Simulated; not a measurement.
Consider Si in the diamond structure (space group Fd-3m, No. 227).

```
Si
1.0
    0.00000     2.72216     2.72216
    2.72216     0.00000     2.72216
    2.72216     2.72216     0.00000
Si
2
Direct
  0.50000   0.50000   0.50000
  0.75000   0.75000   0.75000
```

Cartesian axes are those of the cell as printed.

Level of theory: r2SCAN, PAW, 500 eV (no spin-orbit coupling).

Free-standing slabs (2 atom(s) a layer) normal to [110] with 15 Å of vacuum; in-plane cell held at bulk.

One change was made to it. Results:

The excess energy per area of both faces (slab less bulk energy over the cell's area: twice a surface energy) amounts to 3.8 J/m² (uncertain by up to 0.08 J/m²); the band gap goes from 0.78 eV to zero.

Question: Name the change that was made.
(A) 2 layers
(B) 5 layers
(C) 3 layers

Answer: B, 5 layers. For comparison, the excess energy per area of both faces in the other runs: 2 layers gives 3.03 J/m²; 3 layers gives 3.52 J/m².

The excess energy carries the mismatch between the slab's and the bulk's meshes. The atoms were relaxed with the symmetry of the bulk-cut slab kept, so the surface atoms stayed level. Buckling of the surface chains, which was not tried, can lower the energy and open a gap, so the zero gap belongs to the unbuckled slab.
